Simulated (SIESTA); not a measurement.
## Parameter sweep on CdIn2O4 (Fd-3m, 14 atoms in the cell)

```
CdIn2O4
1.0
    0.00000     4.63684     4.63684
    4.63684     0.00000     4.63684
    4.63684     4.63684     0.00000
Cd In O
2 4 8
Direct
  0.25000   0.25000   0.25000
  0.00000   0.00000   0.00000
  0.12500   0.62500   0.62500
  0.62500   0.62500   0.12500
  0.62500   0.12500   0.62500
  0.62500   0.62500   0.62500
  0.86175   0.86175   0.86175
  0.83525   0.38825   0.38825
  0.86175   0.86175   0.41475
  0.38825   0.83525   0.38825
  0.41475   0.86175   0.86175
  0.38825   0.38825   0.38825
  0.86175   0.41475   0.86175
  0.38825   0.38825   0.83525
```

Base run A: GGA PBE, numerical atomic orbitals DZP, PseudoDojo PBE standard norm-conserving potentials (rewritten from UPF to PSML) in SIESTA 5.4.2, self-consistent single point.

Its settings: XC.functional = GGA; XC.authors = PBE; potentials = PseudoDojo PBE standard; PAO.BasisSize = DZP; PAO.EnergyShift = 0.01 Ry; MeshCutoff = 400 Ry; kgrid.MonkhorstPack = 5 5 5; OccupationFunction = FD; ElectronicTemperature = 10 K; MaxSCFIterations = 150; SCF.Mixer.Method = Pulay; SCF.Mixer.Weight = 0.2; SCF.Mixer.History = 8; SCF.DM.Tolerance = 1.0E-05.

The starting cell comes from a database of computed structures (which also holds hypothetical and non-ambient phases and stackings), without a prior relaxation at this level. Its lattice was rescaled by a random factor within 2.5 % of one. Values carry the incompleteness of an atom-centred basis.

Total energies depend on the potentials, the functional and any Hubbard or dispersion term, so they are compared only between runs that share all of them.

```json
[
 {"run": "A", "change": "base", "pressure (GPa)": "2.11", "largest force (eV/Å)": "0.109", "gap on the mesh (eV)": "1.015", "basis size": "214"},
 {"run": "B", "change": "PAO.BasisSize: DZP → SZ", "pressure (GPa)": "4.95", "largest force (eV/Å)": "0.063", "gap on the mesh (eV)": "0.109", "basis size": "88"},
 {"run": "C", "change": "PAO.BasisSize: DZP → SZP", "pressure (GPa)": "3.61", "largest force (eV/Å)": "0.283", "gap on the mesh (eV)": "0.939", "basis size": "154"},
 {"run": "D", "change": "PAO.BasisSize: DZP → DZ", "pressure (GPa)": "-1.10", "largest force (eV/Å)": "0.073", "gap on the mesh (eV)": "0.884", "basis size": "148"},
 {"run": "E", "change": "PAO.BasisSize: DZP → TZP", "pressure (GPa)": "1.28", "largest force (eV/Å)": "0.107", "gap on the mesh (eV)": "0.957", "basis size": "274"}
]
```

Run D against A: The pressure goes from 2.11 to -1.10 GPa, the largest force goes from 0.109 to 0.073 eV/Å and the gap on the mesh goes from 1.015 to 0.884 eV.

Run C against A: The pressure goes from 2.11 to 3.61 GPa, the largest force goes from 0.109 to 0.283 eV/Å and the gap on the mesh goes from 1.015 to 0.939 eV.

Run E against A: The pressure goes from 2.11 to 1.28 GPa, the largest force moves little (0.109 to 0.107 eV/Å) and the gap on the mesh goes from 1.015 to 0.957 eV.

Left out of this page: 1 run of the series failed or unconverged.
